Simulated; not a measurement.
H2 on the 1x1 (001) (indexed on the two-atom tetragonal cell) surface of TiAl (cut with top plane Al), one in a 2x2 cell, energies for each (31.9 Å²). Energies are against H2(g), without zero-point or thermal terms; each row is named by its start.

Method: PBE with D3(BJ) dispersion (plane waves to 420 eV, PAW).

Model: 22 atoms with the H2 counted, slab 7.9 Å thick at the start under the adsorbate (thin: gaps and levels are the slab's own), 5x5x1 mesh, Fermi-Dirac 0.1 eV, dipole correction, 8 atoms held, the rest relaxed; each run with such symmetry as its start has; no spin, no spin-orbit, no U.

A negative adsorption energy means that the adsorbate is more stable on the surface than in its reference. Heights count from the host atoms within 0.3 Å of the top one.

```
starting site                              E_ads (eV)  height (Å)  nearest host atom (Å)                     bonded to  Δ work function (eV)  lateral drift (Å)
-----------------------------------------  ----------  ----------  ---------------------  ----------------------------  --------------------  -----------------
top Al                                          -0.04        3.59                Al 3.62  none within bonding distance                   ___                0.0
hollow Al-Al-Al-Al over Ti at depth 1.9 Å       -0.04        3.74                Al 4.13  none within bonding distance                   ___                0.0
bridge Al-Al (span 2.8 Å)                       -0.04        3.61                Al 3.90  none within bonding distance                 -0.08                0.0
```

Task: Complete the blanks.

Result: 
- top Al, Δ work function (eV): -0.10
- hollow Al-Al-Al-Al over Ti at depth 1.9 Å, Δ work function (eV): -0.05
